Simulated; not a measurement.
The starting structures come from a database of crystals and need not be the phases stable at ambient conditions.

 Where the default PAW files enter, the runs use the earlier of the program's two default sets.

## Evanescent states of BaZr(BO₃)₂ (R-3c, not sure to be the ambient phase, 20 atoms a cell, 13.7 Å³ an atom, -5 GPa at this level) along the normal of (001)

These are PBEsol (plane waves, PAW) values and carry that method's errors.

The gap is the functional's own, uncorrected, and κ follows it; spin-orbit coupling is left out.

Energies count from the valence-band top; κ is the least over a 12×12 mesh across the current.

```csv
E (eV),κ (1/Å),where
0.10,0.353,Γ
0.30,0.486,Γ
0.50,0.502,Γ
0.70,0.507,Γ
0.90,0.506,Γ
1.10,…,Γ
1.30,…,Γ
1.50,…,Γ
1.70,…,Γ
1.90,…,Γ
2.10,…,Γ
2.30,…,Γ
2.50,…,Γ
2.70,…,Γ
2.90,…,Γ
3.10,…,Γ
3.30,0.364,Γ
3.50,0.341,Γ
3.70,0.314,Γ
3.90,0.282,Γ
4.10,0.083,Γ
```

**Question.** Complete the blanks.

**Answer.** 
- 1.10, κ (1/Å): 0.503
- 1.30, κ (1/Å): 0.497
- 1.50, κ (1/Å): 0.490
- 1.70, κ (1/Å): 0.481
- 1.90, κ (1/Å): 0.472
- 2.10, κ (1/Å): 0.461
- 2.30, κ (1/Å): 0.448
- 2.50, κ (1/Å): 0.435
- 2.70, κ (1/Å): 0.420
- 2.90, κ (1/Å): 0.403
- 3.10, κ (1/Å): 0.385
